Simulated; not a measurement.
Consider the following.

```yaml
crystal:
  lattice:
    - [10.90519, 0.00000, 0.00000]
    - [0.00000, 3.95271, 0.00000]
    - [0.00000, 0.00000, 4.11340]
  atoms:
    - { symbol: Sn, position: [0.61716, 0.25000, 0.40645] }
    - { symbol: Sn, position: [0.38284, 0.75000, 0.59355] }
    - { symbol: Sn, position: [0.88284, 0.75000, 0.90645] }
    - { symbol: Sn, position: [0.11716, 0.25000, 0.09355] }
    - { symbol: S, position: [0.35524, 0.25000, 0.02429] }
    - { symbol: S, position: [0.64476, 0.75000, 0.97571] }
    - { symbol: S, position: [0.14476, 0.75000, 0.52429] }
    - { symbol: S, position: [0.85524, 0.25000, 0.47571] }
```

Level of theory: PBEsol+D3BJ, rigid bands (plane waves, PAW, scalar-relativistic). Geometry: cell and atoms relaxed with PBEsol+d3bj.

Problem. Predict the hole conductivity mass (n e² τ/σ) at 300 K, by direction if it differs.

Solution. 0.91 (x), 0.088 (y), 0.133 (z) mₑ.

Problem. Predict the electron conductivity mass (n e² τ/σ) at 300 K, by direction if it differs.

Solution. 0.069 (x), 0.40 (y), 1.02 (z) mₑ.

Problem. And the band gap?

Solution. 0.30 eV at this level; semilocal functionals usually fall short of the measured gap.

Rigid bands, one relaxation time for all states, no polarons. Spin-orbit coupling is left out. Geometry: cell and atoms relaxed with PBEsol+D3(BJ).

PBEsol with a dispersion correction tends to overbind, so the cell can be several per cent short, in bad cases over ten, which usually narrows a gap: SnS (Pnma).
